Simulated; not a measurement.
# Step by step: formation energy of the neutral B_Si in SiC (4H, P6₃mc)

We look at the formation energy of the neutral B_Si in SiC (4H, P6₃mc). Reaction: B (R-3m) + 36 SiC (4H) → cell A + Si (diamond).

A: a supercell of 72 sites of SiC (4H, P6₃mc) with B on a Si site (4 C at 1.76 Å); an odd number of electrons; spin state with PBE: no moments, so the hole is shared evenly between both spins, whereas an isolated neutral B_Si has spin 1/2.

Setting: static, neutral cells (PAW) whose structures rest at the PBE level. The program runs with its default PAW set. Other levels take these structures. The lattices are those relaxed with PBE, so at other levels the solids can be strained, which adds to the spread. Larger cells are relaxed from a start prepared with the learned potential CHGNet, on a coarser mesh till forces fall under 0.03 eV/Å, which some starts already meet. A dispersion term (D3(BJ), or D4 for r2SCAN) was computed beside these levels and is taken off wherever the name lacks it. Mesh and cell size may move defect energies by 0.1 eV or more. The value holds for the reservoirs listed; other chemical potentials shift it.

Total energies of the cells in eV, at zero smearing width. They compare only within one column; the weights balance every element.

```tsv
cell	atoms	weight	r2SCAN	PBE+D3(BJ)
A: SiC:B_Si	72	+1	-31602.53493	-31476.43883
Si (diamond)	2	+1/2	-1278.13039	-1272.23499
B (R-3m)	12	−1/12	-1878.64446	-1873.43449
SiC (4H)	72	−1	-32087.87951	-31959.15863
```

r2SCAN: (-31602.53493) + 1/2 × (-1278.13039) − 1/12 × (-1878.64446) − (-32087.87951) = 2.833 eV.

PBE+D3(BJ): (-31476.43883) + 1/2 × (-1272.23499) − 1/12 × (-1873.43449) − (-31959.15863) = 2.722 eV.

What follows from the r2SCAN value: With the reservoirs of the reaction as written, and without entropy terms or charged states, the share of sites that hold the defect in equilibrium is exp(−2.83 eV/k_BT) = 5.5×10^-15 at 1000 K.
